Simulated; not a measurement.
Levels about the gap of amorphous Si24O48Cu (73 atoms in a cell of 1099 Å³, 2.27 g/cm³; zone centre alone, so wide bands show as single levels with stretches between that a denser mesh fills), at the geometry that PBE relaxed, where it gives 0.9 GPa on a denser mesh. The participation number counts the atoms over which a state spreads; weights are charges in smoothed Voronoi cells. The levels come from a single point, so bond lengths are those of that geometry. Method of the levels: PBE, scalar-relativistic without spin-orbit coupling. Sampling: the zone centre alone; Fermi-Dirac width 0.02 eV; collinear spin, started from a total moment of 1 μB (at the end a net moment of 1.0 μB). In the spin-polarised cell the level spacing at the Fermi energy can part levels of unlike spin. At PBE the levels at the filled edge of the gap are localised (band-tail or defect states). The spacing of 0.42 eV between the highest filled and lowest empty level is well above the smearing width, but it is a value of this cell at the zone centre alone.

A CHGNet melt-quench gave the starting glass, which DFT then relaxed. O atoms were pushed apart under 1.9 Å during the dynamics, to hinder bonds among them. The hot cell started wider than the set density and was brought back towards it in steps. It is the lowest in DFT energy of 2 quenches. It is a model cell: composition and starting density were chosen by hand, and all elements were melted together. No dispersion term was used. Its density started from a set value of 2.27 and ended at 2.27 g/cm³. The simulated quench (nominally 400 K/ps over its main leg) is rapid and tends to freeze in more defects than a deposited or slowly cooled glass has. A cell of this size samples the disorder only roughly. The volume was held where the preparation left it and the shape relaxed, at a PBE pressure of 0.9 GPa. Stress components on the final sampling reach 0.9 GPa. On a 2×2×2 Γ-centred mesh force components of up to 0.34 eV/Å stay, since the relaxation ran on the zone centre alone.

| E - E(highest filled), eV | filling | spin | participation number | largest on | weight Cu | weight O | weight Si |
|---|---|---|---|---|---|---|---|
| -1.67 | filled | up | 1.1 | Cu, 2 neighbours | 0.95 | 0.05 | 0.00 |
| -1.62 | filled | dn | 1.1 | Cu, 2 neighbours | 0.97 | 0.03 | 0.00 |
| -1.62 | filled | dn | 1.1 | Cu, 2 neighbours | 0.97 | 0.03 | 0.00 |
| -1.53 | filled | dn | 1.1 | Cu, 2 neighbours | 0.95 | 0.05 | 0.00 |
| -1.46 | filled | up | 1.2 | Cu, 2 neighbours | 0.92 | 0.07 | 0.01 |
| -1.32 | filled | dn | 1.2 | Cu, 2 neighbours | 0.92 | 0.07 | 0.01 |
| 0.00 | filled | up | 4.6 | Cu, 2 neighbours | 0.45 | 0.45 | 0.10 |
| 0.42 | empty | dn | 9.9 | Cu, 2 neighbours | 0.30 | 0.54 | 0.16 |
| 1.30 | empty | up | 32.1 | Cu, 2 neighbours | 0.13 | 0.62 | 0.24 |
| 1.50 | empty | dn | 15.1 | Cu, 2 neighbours | 0.23 | 0.56 | 0.20 |
| 2.37 | empty | up | 39.8 | Si, 4 neighbours | 0.03 | 0.65 | 0.33 |
| 2.41 | empty | dn | 40.9 | Si, 4 neighbours | 0.02 | 0.65 | 0.33 |
| 2.56 | empty | up | 27.8 | Cu, 2 neighbours | 0.13 | 0.65 | 0.22 |
| 2.66 | empty | dn | 40.7 | Cu, 2 neighbours | 0.07 | 0.68 | 0.25 |

Most localised among these is the filled level at -1.62 eV, on a Cu atom, which has 2 neighbours (O 2.10 Å, O 2.12 Å).
